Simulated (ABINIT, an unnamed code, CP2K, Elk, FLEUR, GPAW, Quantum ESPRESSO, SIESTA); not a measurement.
Cl2 (Cmce, 4 atoms in the cell) computed with different codes at matched settings

Self-consistent single point.

```
CELL_PARAMETERS angstrom
      3.23254    -2.03751     0.00000
      3.23254     2.03751     0.00000
      0.00000     0.00000     8.32090
ATOMIC_POSITIONS crystal
  Cl 0.88548 0.11452 0.60475
  Cl 0.11452 0.88548 0.39525
  Cl 0.61452 0.38548 0.10475
  Cl 0.38548 0.61452 0.89525
```

All programs got the same cell, k-point mesh and kind of occupations (in the unnamed code's words: kpoints.mp_grid.grid = 9 9 4; scf.occupations.method = fermi_dirac; scf.occupations.width = 0.05 eV); potentials, basis and cutoffs are each program's usual ones.

```json
[
 {"code": "ABINIT", "model": "PBE, PAW (JTH v2.0 PBE PAW)", "pressure (GPa)": "2.83", "largest force (eV/Å)": "0.853", "gap on the mesh (eV)": "2.356", "k-points": "75", "cutoff": "26 Ha"},
 {"code": "Quantum ESPRESSO", "model": "PBE, SSSP 1.1.2 efficiency (PBE) pseudopotentials", "pressure (GPa)": "2.73", "largest force (eV/Å)": "0.848", "gap on the mesh (eV)": "2.382", "k-points": "75", "cutoff": "40 Ry"},
 {"code": "FLEUR", "model": "PBE, all-electron FLAPW (FLEUR), scalar-relativistic valence", "pressure (GPa)": "–", "largest force (eV/Å)": "0.870", "gap on the mesh (eV)": "2.365", "k-points": "75", "cutoff": "Kmax 4.6 1/bohr"},
 {"code": "unnamed code", "model": "PBE, PAW files", "pressure (GPa)": "2.73", "largest force (eV/Å)": "0.846", "gap on the mesh (eV)": "2.362", "k-points": "75", "cutoff": "420 eV"},
 {"code": "SIESTA", "model": "GGA PBE, numerical atomic orbitals DZP, PseudoDojo PBE standard norm-conserving potentials (rewritten from UPF to PSML)", "pressure (GPa)": "-0.22", "largest force (eV/Å)": "1.664", "gap on the mesh (eV)": "2.429", "k-points": "167", "cutoff": "grid 300 Ry"},
 {"code": "GPAW", "model": "PBE, GPAW PAW datasets PBE (gpaw-data 1.0.1)", "pressure (GPa)": "2.75", "largest force (eV/Å)": "0.928", "gap on the mesh (eV)": "2.361", "k-points": "75", "cutoff": "600 eV"},
 {"code": "CP2K", "model": "PBE, GPW, DZVP-MOLOPT-SR-GTH basis, GTH-PBE potentials (GTH_POTENTIALS)", "pressure (GPa)": "2.72", "largest force (eV/Å)": "0.938", "gap on the mesh (eV)": "2.252", "k-points": "163", "cutoff": "grid 400 Ry"},
 {"code": "Elk", "model": "PBE, all-electron FP-LAPW, Elk's shipped species files, default APW+lo basis", "pressure (GPa)": "–", "largest force (eV/Å)": "–", "gap on the mesh (eV)": "2.342", "k-points": "75", "cutoff": "default"}
]
```

A dash marks a value that a program does not give, or that is left out as unsure.

Gaps are read on the mesh.

The spread over the programs that give each value: pressure within 3.05 GPa; largest force within 0.818 eV/Å; gap on the mesh within 0.177 eV.

The starting cell comes from a database of computed structures (which also holds hypothetical and non-ambient phases and stackings), without a prior relaxation at this level. Its lattice was rescaled by a random factor within 2.5 % of one.

Question: Why do the programs differ, and what cannot be compared?

Answer: Differences of this kind can come from the potentials, where these differ, and from what each basis and cutoff leave unconverged. The zero of total energies and Fermi levels follows the potentials and each program's conventions, so they are not compared here. SIESTA and CP2K use small atom-centred bases, whose incompleteness enters pressures, forces and empty levels differently from a plane-wave cutoff. FLEUR and Elk treat all electrons, but the usual bases taken here (sphere radii, linearisation, local orbitals, empty states) were not tested for convergence, so the values are no reference for the others. The unnamed code's pressure is given at a fixed set of plane waves, as the other plane-wave codes print theirs. The programs reduce the same mesh by symmetry to different extents, which changes the work and not the result. In the pressure, SIESTA (by 2.96) lies more than 1 GPa from the median of the plane-wave programs. In the largest force, SIESTA (by 0.814) and CP2K (by 0.088) lie more than 0.08 eV/Å from the median of the plane-wave programs.

The unnamed code is a program for electronic structure.

Keys are those of the unnamed code.
